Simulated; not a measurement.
Antifluorite K₂O, treated with PBE0 (PAW).

Settings: plane-wave cutoff 460 eV, 8×8×8 k mesh, Fermi–Dirac smearing 0.01 eV, scalar-relativistic PAW data made under PBE.

The cell is scaled about its equilibrium volume:

| V (Å³/atom) | P (GPa) | direct gap at Γ (eV) | smallest gap on the k mesh (eV) |
|---|---|---|---|
| 20.680 | 1.78 | 4.607 | 4.031 |
| 21.294 | 0.71 | 4.438 | 3.910 |
| 21.769 | -0.01 | 4.314 | 3.821 |
| 22.313 | -0.74 | 4.180 | 3.723 |
| 22.857 | -1.38 | 4.053 | 3.629 |

The fundamental gap (3.82 eV at the equilibrium volume, on the SCF mesh) lies elsewhere than Γ–Γ.
